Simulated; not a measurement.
## The dispersion tail between sheets: ZrS2 on ZrS2

Two rigid sheets, ZrS2 (1T) above ZrS2 (1T) (upper sheet straight over the lower one, metal over metal), each with the shape of the free sheet, in a cell of 11.53 Å² and 31 Å height. The binding is the energy over the separate sheets in the same cell, negative where they attract. The registry is imposed and needn't be the lowest. Calculation: PBE with D3(BJ) dispersion (plane waves to 420 eV, PAW). All rows share a 12×12×1 k mesh and Fermi-Dirac smearing of 0.05 eV (energies taken to zero smearing), without spin polarisation or spin-orbit coupling. D is the distance between the sheets' middle planes. A pairwise dispersion term between thin sheets far apart falls as D⁻⁴, and each sheet also meets the other's periodic image at 31 Å - D, so the binding should be a line through zero in x = 10⁴·[D⁻⁴ + (31 - D)⁻⁴]. The D3 term is pairwise, without screening or many-body terms, which change the tail of real sheets.

```
x (Å⁻⁴)  binding (meV/Å²)  D (Å)
-------  ----------------  -----
3.331                   ?   7.42
2.577               -6.68   7.92
2.028               -4.85   8.42
1.622               -3.61   8.92
1.083               -2.15   9.92
0.765               -1.41  10.92
```

The 5 complete rows are fitted with a straight line, binding against x. With u = x - 1.6, the rows have u = 0.9770, 0.4280, 0.0220, -0.5170, -0.8350. Means: u 0.015000, binding -3.740. About the means, the sum of products is -6.1122 and the sum of squares of u is 2.1016; the slope is their ratio. Least squares gives binding = -3.696 - 2.9084·u. Residuals (row less fit): -0.142, 0.091, 0.150, 0.042, -0.143; standard error 0.156 (degrees of freedom: 3). The line's value at x = 0 is 0.96 meV/Å², where the pure form has zero; the sheets' thickness and shorter-ranged terms bend the rows away from it.

Q: Estimate the missing binding (x = 3.331); what did the run itself give?

A: u = 1.7310, so binding = -3.696 - 2.9084 × 1.7310 = -8.730 meV/Å². The calculation gives -9.39 meV/Å², 0.660 meV/Å² below the prediction (8.3 % of the range of binding in the table). The row lies outside the fitted rows, so this is an extrapolation.

Closer gaps and one wider gap were run too and aren't shown. The withheld row is the closest shown. Only series that bind by over 0.15 meV/Å² in every row, and whose fitted rows scatter about the line by under 4 % of the table's range (standard error), are tabulated.

Each row is one calculation, so residuals can be the form's limits or numerical noise.
